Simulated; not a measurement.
Structure of amorphous selenium (Se₆₄) (periodic cell):

```
CELL_PARAMETERS angstrom
     12.77967    -0.70942    -0.25121
     -0.70942    12.01575     0.16346
     -0.25121     0.16346    12.36363
ATOMIC_POSITIONS crystal
  Se 0.72854 0.67597 0.37062
  Se 0.16969 0.90441 0.52858
  Se 0.55042 0.21664 0.91050
  Se 0.39537 0.24844 0.68477
  Se 0.79104 0.92696 0.52964
  Se 0.89876 0.52264 0.27413
  Se 0.00409 0.37186 0.27366
  Se 0.17809 0.99306 0.23231
  Se 0.44020 0.07177 0.22900
  Se 0.04960 0.46487 0.74601
  Se 0.04669 0.33196 0.46264
  Se 0.83416 0.34424 0.01347
  Se 0.08259 0.01273 0.39108
  Se 0.78222 0.44736 0.85187
  Se 0.53433 0.50801 0.97527
  Se 0.57986 0.99454 0.71348
  Se 0.20112 0.55135 0.83989
  Se 0.39269 0.30271 0.35146
  Se 0.92540 0.17038 0.49346
  Se 0.04669 0.81770 0.83484
  Se 0.86744 0.82664 0.39247
  Se 0.87175 0.69690 0.67068
  Se 0.56887 0.58506 0.67048
  Se 0.61703 0.03742 0.89774
  Se 0.48554 0.44050 0.24363
  Se 0.63315 0.41913 0.37706
  Se 0.57851 0.31076 0.74437
  Se 0.31440 0.81411 0.74944
  Se 0.36907 0.06190 0.05542
  Se 0.71156 0.58900 0.93998
  Se 0.99546 0.95337 0.70233
  Se 0.62431 0.14995 0.40775
  Se 0.62336 0.95411 0.45463
  Se 0.29124 0.46596 0.13689
  Se 0.86787 0.12758 0.23767
  Se 0.99987 0.59183 0.60880
  Se 0.62654 0.14338 0.21746
  Se 0.73656 0.55106 0.61073
  Se 0.32130 0.26181 0.02867
  Se 0.04246 0.15984 0.97518
  Se 0.05071 0.60333 0.99808
  Se 0.68954 0.69515 0.18074
  Se 0.52319 0.74260 0.56938
  Se 0.32296 0.55585 0.68643
  Se 0.44438 0.66351 0.92364
  Se 0.17438 0.73604 0.44148
  Se 0.41547 0.73959 0.09604
  Se 0.13656 0.67194 0.15560
  Se 0.07720 0.85744 0.12848
  Se 0.84607 0.00991 0.79059
  Se 0.39659 0.98424 0.67090
  Se 0.44813 0.65865 0.40340
  Se 0.32717 0.39338 0.58401
  Se 0.22066 0.87633 0.89621
  Se 0.33432 0.78715 0.34502
  Se 0.22383 0.36583 0.28821
  Se 0.58121 0.84094 0.14682
  Se 0.81694 0.08837 0.04975
  Se 0.20058 0.22412 0.88406
  Se 0.74214 0.40794 0.22380
  Se 0.81969 0.93576 0.18729
  Se 0.88436 0.20680 0.77162
  Se 0.01996 0.35672 0.01701
  Se 0.79546 0.23598 0.60332
```

Method: PBE-D3(BJ), scalar-relativistic without spin-orbit coupling, PAW (unnamed code default set, large-core Se) (plane waves to 420 eV). Neutral PBE cell, which sets geometry, pressure and energy: sampling: a 2×2×2 Γ-centred mesh; Fermi-Dirac width 0.05 eV; no spin polarisation.

A CHGNet melt-quench gave the starting glass, which DFT then relaxed. The hot cell started wider than the set density and was brought back towards it in steps. It is the lowest in DFT energy of 4 quenches. It is a model cell: composition and starting density were chosen by hand, and all elements were melted together. The geometry includes D3(BJ) dispersion. Its density started from a set value of 4.43 and ended at 4.44 g/cm³. Cooling (nominally 18 K/ps over its main leg) ran many orders faster than in experiment, which tends to leave more defects and strain. One small periodic cell is one sample of the glass; other quenches scatter about these values. Volume and shape were free in the relaxation.

Question: Give the pressure, the energy against reference phases and the spacing of the highest filled and lowest empty levels.

Answer: 
* **Pressure on a 2×2×2 Γ-centred mesh**: 0.03 GPa
* **Largest force and stress component on that mesh (the relaxation ran on one k-point at (1/4, 1/4, 1/4))**: over 0.09 eV/Å and 0.06 GPa
* **Energy relative to trigonal Se (lowest mix at this level among the phases computed, not always the ambient ones)**: 0.151 eV/atom
* **Gap between localised states on a 2×2×2 Γ-centred mesh (PBE)**: 0.12 eV
* **Gap between localised states at the zone centre (PBE)**: 0.14 eV
* **Distance between the nearest levels spread over more than a fifth of the atoms or a third of the atoms of their main element (six at least) (PBE, zone centre)**: 1.04 eV

Question: At PBE and the zone centre, how localised are the states just below and above the Fermi level (participation number: the atoms over which a state spreads)?

Answer: The highest filled state is spread over 10.4 atoms' worth, largest on Se48, with weights by element (charge in smoothed Voronoi cells) Se 1.00. The lowest empty state is spread over 12.0 atoms' worth, largest on Se18, with weights by element (charge in smoothed Voronoi cells) Se 1.00.

At PBE the levels at both edges of the gap are localised (band-tail or defect states), and the nearest spread-out levels lie 1.0 eV apart at the zone centre. The gap of 0.12 to 0.14 eV between the localised states is near the smearing width and the bands' dispersion over the mesh, so it is a value of this cell and mesh.

Cut-offs for bonds: Se-Se 2.66 Å.

A PBE run started with 1 μB on atoms that lack a bond or may hold spare charge lost its moments; other starts weren't tried.
